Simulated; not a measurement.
## A computed series for ZnSe: response to strain and stress

The reference is ZnSe in the zinc blende structure (space group F-43m, No. 216; a = 5.7330 Å). Axes: x, y, z lie along the cube axes.

Strains are applied to the cell and any free atomic positions relax; under biaxial strain the out-of-plane vector relaxes too; under stress the whole cell relaxes.

The values are results of Kohn–Sham DFT with the PBE functional, run with PAW and 420 eV plane waves, no spin-orbit coupling, not measurements.

Candidates:
(a) uniaxial stress, 2 GPa tension along z
(b) uniaxial strain ε_zz = −1.25 %
(c) biaxial strain −4.83 %, plane normal [001], relaxed out of plane
(d) isotropic strain −3.64 %
(e) tensor shear ε_yz = +2.62 %

For the base:

Band gap: 1.15 eV

### Question
Order them by band gap, highest first.

### Answer
(d) isotropic strain −3.64 % (1.60 eV), (b) uniaxial strain ε_zz = −1.25 % (1.17 eV), (c) biaxial strain −4.83 %, plane normal [001], relaxed out of plane (1.14 eV), (a) uniaxial stress, 2 GPa tension along z (1.03 eV), (e) tensor shear ε_yz = +2.62 % (0.98 eV)

Beyond what the load breaks, stability against distortions was not tested.
